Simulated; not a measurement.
**Amorphous Si, 512 atoms, melt quenched at 1 K/ps, density 0.99 of the crystal's**

Prepared with LAMMPS with Tersoff's 1989 multicomponent potential (SiCGe.tersoff): melt at 4000 K, cooled from 2800 to 500 K at 1 K/ps at fixed volume, minimised. Geometry as solved with PBE, support functions at accuracy medium on the grid of 420 eV run with the unnamed code.

```xyz
512
Lattice="21.95 0.00 0.00 0.00 21.95 0.00 0.00 0.00 21.95" Properties=species:S:1:pos:R:3 pbc="T T T"
Si    18.64     1.81     7.85
Si    15.33    16.46     2.23
Si     2.17    12.52    10.65
Si    14.30    16.09    12.50
Si     5.30     8.20    18.48
Si     0.60     4.32    12.99
Si     4.06    16.49    18.53
Si     7.93     7.25    12.36
Si    21.10     7.90    12.75
Si     2.29     3.53    20.26
Si     6.98     2.94    12.98
Si    20.43    15.97    10.13
Si     3.75     4.64    18.78
Si    18.75     0.20     3.50
Si     4.06     1.64    15.14
Si     7.82    10.43    10.95
Si    19.38     6.09     8.83
Si    14.15     5.22     4.12
Si    14.25    11.42    19.12
Si     0.62     7.79    14.65
Si    21.08     6.78     5.93
Si    13.64    21.58     2.70
Si     8.45    13.87     8.47
Si    14.99     3.21     3.13
Si    12.68     7.05    14.76
Si    13.93    13.11    10.31
Si    10.01    19.14     9.23
Si    12.82    18.40    21.93
Si     7.99     3.10     7.00
Si     3.15     7.51     9.62
Si     8.37    15.98    21.00
Si    21.48    17.16     1.63
Si     5.08    15.96    21.87
Si     3.14    18.24     2.45
Si     1.07     7.25     2.83
Si    12.92    14.44    21.84
Si     0.14     6.46    18.49
Si     4.50    13.36    13.89
Si    12.03     9.62     9.96
Si     5.53     7.98     8.83
Si     7.23    17.98     4.56
Si    16.45     6.96    21.79
Si     8.67    21.50     5.26
Si     0.20    16.08    18.97
Si    12.59    20.39    11.31
Si    18.38    15.21     6.98
Si     7.24    19.82     6.05
Si     0.59     9.66    16.00
Si     1.63    17.64     0.75
Si    19.87    20.35     9.35
Si    19.89    20.36     0.24
Si    12.13    13.49    11.97
Si    12.24    16.09     9.27
Si     4.15    12.56     1.54
Si     3.35    13.03     8.69
Si    17.37     1.51     0.14
Si     7.47     9.35     5.92
Si     3.00     1.46     1.61
Si     3.62    10.57     0.37
Si     5.14     1.35    12.44
Si    14.11    17.54     9.01
Si    17.09    20.37     3.49
Si    15.53     6.26    17.04
Si     7.78     3.31    10.72
Si     0.83     6.03    16.23
Si    14.73     7.60     1.34
Si     2.73    15.76    21.87
Si    18.62    18.50     3.56
Si    10.17    21.34     0.74
Si    16.08     4.67    21.55
Si    20.52    15.17    20.36
Si    10.76     6.04    15.80
Si    11.61    15.82    18.71
Si    20.89     8.08     9.39
Si     6.08    14.64     5.40
Si    14.31    17.99    13.79
Si     7.01    18.71     2.34
Si    18.43    20.27    13.96
Si     9.25    20.15    17.37
Si     8.71    10.67     4.30
Si     0.84     0.40     1.28
Si    11.93     1.44    17.36
Si     6.16     2.50     3.73
Si    19.46    13.15     1.56
Si     5.25    19.84    21.95
Si    20.07     7.48    19.33
Si    10.81    16.71    15.09
Si    10.00     4.26    10.62
Si    17.77    13.46    11.20
Si     9.25    11.84    20.85
Si    16.72     3.41     1.45
Si    10.59    19.19    11.63
Si     9.50    20.46    13.28
Si     1.80    16.41     8.48
Si    14.76     2.99    18.67
Si     9.92    12.64    11.74
Si     6.73     4.18     8.73
Si     9.09    11.95     9.68
Si    20.45    10.82    16.06
Si     3.05     9.98     4.12
Si    12.42     7.39     9.19
Si    21.72     0.35    19.32
Si    17.31    11.91    21.17
Si    15.28    17.08     6.98
Si    17.88     3.33    16.25
Si     6.26    13.99     7.66
Si    16.57     5.95    13.34
Si    18.42     6.91    14.45
Si     2.51     3.67     2.36
Si    16.13    15.25    15.64
Si    19.53    18.40     5.78
Si    12.54     1.14    13.81
Si     2.13     8.29     7.51
Si    15.88     6.95    11.22
Si     9.18    13.88     0.19
Si     0.68     6.33     9.88
Si     2.19    19.90     3.87
Si     1.85     1.39    18.93
Si    11.48     5.15    17.83
Si    13.42    16.61    17.45
Si     7.94     0.88    10.76
Si    13.56     6.43    11.03
Si     5.75     3.34    18.89
Si    16.62    17.84    20.74
Si    17.81    17.66     7.38
Si     8.09     6.66    21.33
Si     0.62    13.06    14.50
Si    19.73     0.15    11.03
Si    20.52    20.51     6.37
Si    16.38     2.71     7.32
Si    14.86    14.31     1.24
Si    19.67    16.02    15.74
Si    20.39     5.67     0.48
Si     6.03    12.48    20.33
Si     2.76     6.39     6.21
Si    20.53    19.18     2.23
Si    11.74    18.86     5.96
Si    20.60     3.92     2.04
Si    11.62     0.32    21.00
Si     2.29    14.69    11.57
Si    16.83     2.06    12.68
Si    10.50    20.61    15.43
Si     4.49     6.47     4.57
Si    19.25     4.70    14.82
Si    15.87    19.08    18.93
Si     9.93     5.83    12.39
Si    18.85     9.29    10.34
Si    12.33     6.87    19.30
Si    16.18     2.34    14.93
Si    17.96     6.31     3.21
Si    21.57    21.41    12.32
Si    19.87    16.61     0.05
Si     4.75     0.60     3.04
Si    15.51    20.49     1.61
Si     8.01     8.94    14.12
Si    12.16    15.78    11.60
Si     4.45     4.16     9.45
Si    11.29     0.58     7.54
Si    17.78    12.26    14.46
Si     9.27     3.51     0.84
Si    21.85     4.05    19.22
Si     0.08    21.11    21.37
Si    11.54    20.46     2.49
Si     8.87     7.16     8.50
Si    12.43    11.49     3.37
Si    11.24     3.16     2.30
Si    17.89    18.05    13.32
Si     7.07    14.12    18.74
Si     3.51     0.58     9.33
Si     7.82     1.85    21.71
Si     5.11    17.60    11.59
Si     3.92    11.48    20.15
Si     2.41    14.47    13.86
Si    18.78    21.56    19.88
Si    10.24    16.94     8.46
Si    11.80     0.67    11.66
Si     5.97    11.22    16.65
Si    15.63     6.97     3.43
Si     9.18    19.60    21.43
Si    19.72    16.58    13.49
Si    21.15     8.79     3.00
Si    20.81    10.96     6.72
Si     9.37    12.95     4.77
Si    10.83    20.66     4.69
Si     0.81     8.60    21.58
Si     6.76     7.07     5.21
Si     2.83    12.30     6.61
Si    15.84     0.28    15.98
Si     2.76     5.25    13.01
Si     9.83     5.01    21.05
Si    21.55     4.25    15.24
Si    13.50    19.84     9.23
Si    16.23    20.43    11.15
Si    16.25    12.65    12.79
Si     5.76     6.45    12.79
Si    14.11    10.78    10.08
Si     1.38     0.59     8.25
Si    21.92    11.69    10.74
Si    21.43     2.71    17.11
Si     1.26    13.65     5.56
Si    16.39    21.26    19.61
Si    20.91    21.87     4.46
Si    16.61    11.25    16.20
Si     4.76     7.85    14.48
Si     5.03    20.69     6.49
Si    10.72     5.72     8.88
Si     0.83    16.28    10.59
Si     7.30    10.49    20.95
Si    18.47    10.86     6.26
Si     2.65     7.61    13.48
Si    17.24    12.32     4.72
Si     5.07    17.20     7.63
Si    18.43     4.02     2.90
Si     4.08    19.28     8.14
Si     1.77     9.67    18.03
Si     6.25    21.35    11.61
Si     5.78    13.76     0.40
Si     0.68    11.78    18.51
Si    15.87     9.18    15.28
Si    15.96     5.06     7.70
Si    21.64    17.92    13.68
Si    21.66    15.74     3.48
Si     6.19    20.96     1.87
Si    13.03     7.60     6.85
Si    10.99     8.01     5.63
Si    16.20    10.81     2.76
Si    15.04    12.97     5.28
Si     2.04    11.29    15.10
Si     0.22    18.45    19.11
Si    11.45     9.54    12.26
Si    18.22     2.30     4.48
Si    11.83     2.77    10.56
Si    14.23     3.65    15.20
Si    17.72     4.32    19.91
Si    19.89    19.05    18.86
Si     0.23     2.32     9.53
Si    10.80     0.97    15.38
Si     2.93    16.51    14.85
Si    13.14     9.70    17.75
Si    20.79    13.12    21.54
Si    15.40    21.19     9.05
Si     5.29    16.82     5.33
Si     7.24    19.96    13.32
Si     5.85     2.29     6.20
Si     0.66     4.40     8.48
Si     6.34     5.27     0.31
Si    14.11    21.48    14.57
Si    13.56    17.09     3.64
Si     3.63    10.87    11.48
Si     7.74     3.86    17.65
Si     5.95     3.19    21.25
Si    10.22    19.22    19.35
Si     4.63    15.86    16.36
Si     6.46    18.51    18.90
Si    20.64    12.25     8.79
Si    15.90     9.05     4.55
Si     6.66    16.79    15.41
Si     3.87    19.97    14.60
Si    12.93    16.46    20.60
Si    14.59    12.61     2.95
Si     6.15     4.69    14.28
Si     5.15    17.88     1.27
Si    20.63     9.15    20.92
Si     3.11    16.81     4.32
Si     6.92    17.59    13.08
Si     8.30     1.26     3.68
Si    14.73     5.86    14.89
Si    18.53     7.11     1.07
Si     3.85     2.07    21.46
Si    21.01     1.90     0.90
Si    10.23     6.02     4.52
Si    10.59    17.07    12.70
Si    11.95     0.67     5.32
Si    13.06     3.46    17.19
Si     5.91    13.71    12.01
Si     7.43     8.42    19.67
Si    10.05    13.99     6.73
Si     4.16    18.89    18.50
Si    19.16     0.44     1.19
Si    13.51     9.18    15.43
Si    13.75    18.21    19.10
Si     0.87    17.27    15.63
Si    10.22    16.76     2.17
Si     2.47     8.83    11.40
Si     9.07    12.74    18.66
Si     7.83    19.51     8.39
Si    12.75    20.16    15.97
Si     7.34     0.38    19.82
Si     3.60     3.07     6.04
Si     5.48     0.58     7.87
Si     7.12     5.70    16.21
Si    17.65    20.72    16.12
Si    11.10    14.32    15.46
Si    11.24    13.58    18.04
Si    19.86     5.28    20.16
Si     3.15     5.28    16.61
Si    11.63    20.21     7.92
Si    21.44    12.97    16.77
Si     0.92     5.88     4.74
Si     1.91    14.89     3.69
Si     0.21    20.39     8.42
Si    15.20    15.06    17.79
Si     5.09    13.48    16.14
Si     9.63    16.96    19.10
Si     6.86     6.36     7.59
Si     5.97     0.68    16.20
Si    17.47     6.95     7.63
Si    17.58    16.24     3.08
Si    10.94     8.54     1.64
Si    11.73    12.40     7.25
Si     4.12    10.28    18.15
Si     5.03     6.80    16.57
Si     5.47     1.02    18.52
Si    20.89     2.22    20.51
Si     1.82    18.69     7.77
Si    19.66    14.68    12.01
Si     9.09    16.50     4.28
Si     3.98    11.12    13.73
Si     6.75    17.55     9.17
Si    10.60    10.69     8.41
Si    18.88    17.44    17.46
Si     3.66     2.38    10.82
Si     4.65    12.91     5.32
Si    20.32    13.78     3.65
Si    12.82    17.84    15.57
Si     2.05     1.25     6.02
Si    12.57     2.30     8.44
Si     2.87     4.55     7.68
Si    14.08    18.46     5.45
Si     3.90     6.80    19.73
Si    15.89     2.08     5.04
Si     3.50    21.58     4.86
Si    18.89    18.54    20.98
Si    19.64    11.03    13.83
Si    18.15     8.35    18.32
Si     7.09    20.10    20.54
Si    11.22     9.03    19.02
Si    14.40     7.71    18.51
Si     2.60     0.66    16.77
Si    15.14    18.29     0.63
Si    20.75    20.07    14.06
Si     4.11     5.81    11.10
Si    13.84     5.40     6.48
Si    18.72    11.92    19.24
Si     8.12     0.35     1.52
Si    11.38    13.59     3.59
Si     7.09    11.22     2.68
Si    12.61     3.46    13.60
Si    11.05    14.61     1.42
Si     1.76     7.85    19.55
Si    12.83    13.03    14.23
Si     4.50    15.39    10.92
Si    13.62     1.54    21.72
Si    14.57     9.91     0.93
Si     1.28    18.15    11.97
Si     9.67    11.29    15.22
Si     8.61    17.73     0.76
Si    19.02    18.01     9.53
Si     1.35    10.54     0.93
Si     4.86    19.72    10.41
Si     7.88    14.49     3.91
Si     8.63     7.83     1.41
Si     8.87     0.42    18.07
Si     8.02     1.85    16.35
Si     1.37     2.50    11.66
Si    10.40     2.26     4.29
Si    13.09    10.66    13.62
Si     2.31    15.26    19.61
Si    19.62     9.21     1.12
Si    18.70    21.40     7.55
Si     4.04    15.31     8.62
Si     4.83    11.51     3.51
Si    16.52    13.95     7.76
Si    12.00     5.30     3.08
Si    15.53    10.04     8.39
Si    16.93    18.62    16.88
Si     9.47     8.96     7.16
Si    16.28     8.32    19.86
Si     3.38    18.10    13.17
Si     8.91    13.51    14.92
Si    18.60     2.13    20.01
Si     8.24    14.04    12.70
Si    10.43     4.34    14.16
Si    20.80    11.31    20.01
Si    19.19    13.64    17.74
Si    14.31     0.24     4.89
Si    21.90     1.98     5.06
Si     7.55     8.19    10.21
Si    17.23    18.25    11.07
Si     9.95     4.03     5.82
Si    12.24    10.45     0.98
Si     0.62     6.52     0.68
Si     4.31     6.46     0.05
Si     3.35    10.00     6.44
Si    12.33    20.08    19.93
Si     2.38     4.99     0.33
Si    21.49    17.03     5.44
Si     7.55    13.43     1.83
Si    21.64    12.15     4.76
Si     7.66    14.83    16.43
Si    12.18     5.50    21.19
Si    18.60    11.64     9.82
Si    18.19    11.14     1.34
Si    19.49    21.33    17.50
Si    15.57     0.07    21.71
Si     0.91    19.22    17.00
Si    21.40    20.88    16.18
Si     5.82     9.91    14.65
Si    14.35    14.86     6.60
Si     6.19    16.23    19.76
Si     7.42     4.32     2.24
Si     0.52     0.99    15.78
Si    18.69    15.57    18.92
Si    17.87     8.63     5.80
Si    15.57    10.39    20.78
Si     9.60     0.67    12.43
Si    16.64    14.15    21.66
Si     8.20     6.33     3.35
Si    14.90     1.66     8.90
Si    22.13     9.31    11.09
Si    15.07     0.63    18.19
Si     3.69     0.35    19.88
Si    13.98     3.74    20.80
Si    13.27     1.91     2.04
Si     3.24    21.94    13.40
Si    15.58    20.29     5.38
Si     3.03    20.19    16.80
Si     9.03    16.74    16.77
Si    20.38    14.56     8.20
Si    19.52     7.65     4.44
Si    18.09     4.08    12.83
Si    18.31    15.18     1.07
Si     3.18    12.25    17.00
Si    15.99    14.41     9.99
Si     2.34    14.04     1.53
Si     0.24    20.75     2.92
Si    13.04    21.36    18.00
Si    12.53    12.74    20.04
Si    11.85     4.28     7.28
Si    10.55     1.59    19.22
Si     9.77     3.89    18.98
Si    15.56    16.64    10.62
Si     4.23     4.11     3.99
Si     2.12    12.94    19.94
Si    12.99    14.03     8.39
Si    16.58     4.87    10.04
Si    16.27    17.48    14.94
Si    16.55     4.34    17.91
Si    10.65    16.42     6.11
Si    19.92     2.83     6.16
Si     5.79    11.62    10.84
Si     5.58     9.91     7.34
Si    15.00    12.70    17.34
Si     6.12    20.38    15.33
Si    16.50    15.60    19.80
Si     3.93     4.03    14.76
Si    18.30    14.49     4.66
Si    14.38     9.49     6.37
Si     5.44    11.96     8.54
Si    17.13    11.68     7.99
Si    14.86    14.24    13.88
Si    21.23     5.74    11.67
Si    12.71    12.09    16.67
Si     0.29    15.35     6.97
Si    20.97    12.71    12.70
Si     1.59    18.25     5.46
Si    21.72    15.47    16.73
Si    17.77    21.82    12.28
Si     8.45    15.96     9.63
Si    12.04    18.20     2.19
Si    16.46     8.87    12.96
Si     0.46     3.83     3.60
Si    19.13     4.56    10.72
Si    12.49     6.72     1.26
Si    16.83     8.34     9.45
Si    18.47    10.49    17.46
Si    20.63     4.87     7.23
Si    11.35    10.82    20.76
Si    13.49     4.08    11.52
Si     1.39    19.25    21.00
Si     3.51    20.05    20.43
Si     8.98     0.91     7.20
Si     7.33    18.81    16.76
Si    18.20    14.17    15.71
Si    19.81     2.28     9.89
Si    19.22     1.81    17.58
Si     7.57    21.82     8.73
Si    21.70     8.71     7.26
Si    18.94     8.95    12.80
Si    12.51    15.35     4.93
Si    14.45    20.09    12.72
Si    13.26    11.48     5.69
Si    15.07    10.65    12.24
Si     9.39    10.53    12.83
Si     1.03    12.74    22.07
Si    17.25     7.59    16.34
Si     1.07     0.92    13.42
Si     8.57    16.23    12.00
Si     8.80     7.47    16.00
Si     4.65     8.56     1.12
Si     8.33    10.98    17.19
Si    15.46     2.93    10.90
Si     0.93    20.17    10.82
Si     0.80    10.55     3.34
Si     3.39     7.95     3.04
Si     3.07    21.02    11.12
Si     9.08     2.32    14.19
Si    16.77    20.11     7.42
Si     9.03     8.84    17.99
Si    11.89     7.24    12.56
Si     6.91     9.47     1.13
Si    10.87     9.57     3.80
```
